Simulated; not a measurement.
We consider BN (P6₃/mmc, No. 194, 4 atoms in the cell; start mp-7991), described by PBE-D3(BJ) (PAW). Its flat layers are stacked with N above N and B above the ring centres. This is not the stacking of ordinary hexagonal BN, where B sits above N.

Rigid layers of the crystal as relaxed at this level are moved apart or together:

| run | k mesh | layer repeat (Å) | energy against free layers (meV/Å²) | gap on the mesh (eV) |
|---|---|---|---|---|
| 1 | 18×18×6 | 3.4847 | -15.35 | 3.522 |
| 2 | 18×18×4 | 3.6847 | -15.10 | 3.833 |
| 3 | 18×18×4 | 4.0847 | -12.13 | 4.249 |
| 4 | 18×18×4 | 4.6847 | -7.59 | 4.166 |
| 5 | 18×18×4 | 6.6847 | -1.68 | 4.185 |

The lowest energy of these points lies at a layer repeat of 3.48 Å, the shortest in the table. The stress there still pushes the layers apart, and at 3.68 Å it pulls them together, so the minimum lies between the two.

A start named mp-… is a Materials Project structure, which need not be a measured phase.

The program is a first-principles code.
